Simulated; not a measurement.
## NiSi2, response to strain

Consider NiSi₂ (space group Fm-3m, No. 225; a = 5.446 Å; not spin-polarised; relaxed with 0.1 eV smearing). Axes: x, y, z lie along the cube axes.

Strains are applied to the cell and any free atomic positions relax; under biaxial strain the out-of-plane vector relaxes too.

Calculations: PBE (PAW; 420 eV plane waves; without spin-orbit coupling).

Candidates:
(a) isotropic strain +3.60 %
(b) biaxial strain −1.78 %, plane normal [110], relaxed out of plane
(c) isotropic strain −2.39 %
(d) biaxial strain +1.15 %, plane normal [111], relaxed out of plane

Notes on the quantities. energy relative to the base: free energy F.

**Question.** Order them by energy relative to the base, highest first.

**Answer.** (a) isotropic strain +3.60 % (+62 meV/atom), (c) isotropic strain −2.39 % (+34 meV/atom), (b) biaxial strain −1.78 %, plane normal [110], relaxed out of plane (+6.3 meV/atom), (d) biaxial strain +1.15 %, plane normal [111], relaxed out of plane (+2.9 meV/atom)

Stability against distortions was not tested. Seeded moments were not kept for the base. All final runs are without spin polarisation.
